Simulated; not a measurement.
**How the band gap of LiH (model structure, started from the wurtzite type but flattened on relaxation: Li and H share the same flat hexagonal planes, so it is no longer wurtzite) moves with the method**

No measured value is used here.

```csv
level (code),value (eV)
LDA,1.42 (indirect)
PBE,1.80 (indirect)
PBEsol,1.52 (indirect)
r²SCAN,2.31 (indirect)
HSE06,2.70 (indirect)
PBE0,3.38 (indirect)
r²SCAN0,3.73 (indirect)
```

Computed values are for a static lattice.  HSE06, PBE0, r²SCAN0: the gap is read on the k mesh or supercell of the run alone and can be too large. Values are at the PBEsol cell. Cutoffs and k meshes differ between the levels. The program's density-functional and Hartree–Fock values are scalar-relativistic unless marked +SOC, with PAW data made under PBE.

A model structure was made by putting elements into a prototype or built by hand; it is no filed structure, need not be a known phase, and can be a saddle point held by its symmetry.

The program is a code for electronic structure.
